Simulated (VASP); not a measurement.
# ZnO: band gap against strain

ZnO (wurtzite, P6_3mc, 12.401 Å³/atom and stress up to 0.16 GPa in the relaxed cell, c along z) under an engineering shear γ in the xy plane. PBE in VASP (plane waves, PAW), 600 eV, 12×12×6 Γ-centred mesh, Gaussian smearing 0.05 eV; ions are relaxed, or left where forces stay under 0.02 eV/Å, within the symmetry of each cell. Gaps are the smallest on the run's k-mesh, which can miss an edge that lies off it, without spin-orbit coupling; in all rows the valence edge lies at Γ and the conduction edge at Γ.

Here s stands for strain and Eg for gap.

```csv
strain (%),gap (eV)
0.00,0.720
0.50,0.713
1.00,0.707
1.50,0.701
3.00,?
```

The 4 complete rows are fitted with a straight line, Eg against s. Means: s 0.75000, Eg 0.7102. About the means, the sum of products is -0.015750 and the sum of squares of s is 1.2500; the slope is their ratio. Least squares gives Eg = 0.7197 - 0.01260·s. Residuals (row less fit): 0.0003, -0.0004, -0.0001, 0.0002; standard error 0.0004 (degrees of freedom: 2). Over these rows the gap moves by -1.26 ± 0.03 eV per unit strain.

**Question.** Estimate the missing Eg (s = 3.00); what did the run itself give?

**Answer.** Eg = 0.7197 - 0.01260 × 3.0 = 0.6819 eV. The calculation gives 0.683 eV, 0.0011 eV above the prediction (3.0 % of the range of Eg in the table). The row lies outside the fitted rows, so this is an extrapolation. The scatter of the fitted rows lies at the last printed digit.

Rows are the converged runs of the series near zero and its far end, less any whose ions stayed unrelaxed beside relaxed ones; series whose fitted rows scatter by over a few per cent of the range, as at a crossing or softening among them, aren't shown in this form. Most that stay on the fit to the last digits aren't either.
